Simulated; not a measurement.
# ZnSiP2: point defects

The reference is an 8-atom supercell of ZnSiP₂ in the chalcopyrite structure (space group I-42d, No. 122) at its relaxed geometry.

```
ZnSiP2
1.0
   -2.70925     2.70925     5.26951
    2.70925    -2.70925     5.26951
    5.41850     0.00000     0.00000
Zn Si P
2 2 4
Direct
  0.75000   0.75000   0.50000
  0.00000   0.00000   0.00000
  0.25000   0.25000   0.50000
  0.50000   0.50000   0.00000
  0.14226   0.60774   0.51726
  0.60774   0.14226   0.48274
  0.37500   0.87500   0.98274
  0.87500   0.37500   0.01726
```

One neutral defect a cell, atoms relaxed at fixed cell. The Si vacancy removes half the Si of this small cell, and the structure reconstructs: one Zn atom leaves its lattice site altogether, so that row describes a rearranged Zn₂SiP₄ cell rather than a simple vacancy.

Calculations: PBE (PAW, no SOC), earlier PAW set.

| change | largest displacement of a host atom from its site in the perfect cell | pressure |
|---|---|---|
| perfect supercell | – | 0.0 GPa |
| P on a Si site (antisite) | 0.03 Å | 0.5 GPa |
| P vacancy | 0.43 Å | -1.6 GPa |
| Si vacancy | 2.71 Å | -3.0 GPa |
| Ga on a P site, symmetric start | 0.18 Å | 4.6 GPa |
| Ni on a Zn site | 0.14 Å | -4.5 GPa |

The magnetic state is the one reached from the starting moments; the real material's order can differ, and small cells can't hold many antiferromagnetic ones. The cell is small, so the values are those of an ordered compound at a high defect concentration; dilute-limit values will differ. The mesh was chosen for an insulator and is coarse for the gapless case. Defects with a symmetric start kept the site's symmetry and may sit on a saddle; the others started slightly shaken. Seeded moments were not kept for P on a Si site (antisite), P vacancy, Si vacancy and Ga on a P site and more.
